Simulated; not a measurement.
The parent structure is NiI$_{2}$ (space group R-3m, No. 166; a = 3.929 Å, c = 19.892 Å (hexagonal axes); ferromagnetic; layered, stacked along the Cartesian z axis). Axes: x lies along a and z along c of the hexagonal cell.

Perturbation: biaxial strain +1.21 %, plane normal [001], relaxed out of plane (Cartesian); in-plane vectors clamped, the third vector and the atoms free.

Calculations: r2SCAN+rVV10 (plane waves to 500 eV, PAW, without spin-orbit coupling).

Base, band edges from the VBM (valence, conduction): Γ -0.10, 1.70; F -0.20, 1.67; S₂ -0.90, 1.21; S₀ -0.90, 1.21; L -0.47, 1.34; H₀ -0.89, 1.23; H₂ -0.89, 1.23; T 0.00, 1.76 eV.

Q: Give the band edges at the high-symmetry points of the new zone, measured from its valence-band maximum.

A: 
| point | valence edge (eV) | conduction edge (eV) |
|---|---|---|
| Γ | -0.11 | 1.74 |
| T | 0.00 | 1.80 |
| H₂ | -0.77 | 1.31 |
| H₀ | -0.77 | 1.31 |
| L | -0.42 | 1.40 |
| S₀ | -0.78 | 1.29 |
| S₂ | -0.78 | 1.29 |
| F | -0.15 | 1.74 |

The gap is 1.03 eV, indirect, T → Γ–S₀ (71 % along).

The magnetic state is the one reached from the starting moments; the real material's order can differ, and small cells can't hold many antiferromagnetic ones. With I present, leaving out spin-orbit coupling can change the band edges. No phonon test of stability was made. A gap here joins edges of opposite spin (a spin-flip gap).

The program is an electronic-structure code.
